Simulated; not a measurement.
Surface energy of the (221) surface of fcc Ca in its 1x1 cell, outermost plane spacing 0.92 Å in the ideal cut, worked from total energies, which count from the potentials' own zero.

Computed with r2SCAN, at the PBE geometry (plane waves to 500 eV, PAW).

Model: 12-atom slab, 10.1 Å thick at the start (thin: gaps and levels are the slab's own), 10x4x1 mesh, Fermi-Dirac 0.1 eV, dipole correction, single point; on the structure that PBE left under its start's symmetry; no spin, no spin-orbit, no U.

| quantity | value |
|---|---|
| slab, Ca12 | -21857.0298 eV |
| bulk cell, Ca, on the slab's in-plane mesh | -1821.6747 eV |
| area of one face | 45.871 Å² |

Q: What surface energy follows, as the mean over the slab's two faces?

A: the slab holds N = 12 bulk cells, so E(slab) − N·E(bulk) = 3.066 eV. Divided by 2A = 91.74 Å² this is 33.4 meV/Å², and with 1 eV/Å² = 16.02 J/m², γ = 0.54 J/m².
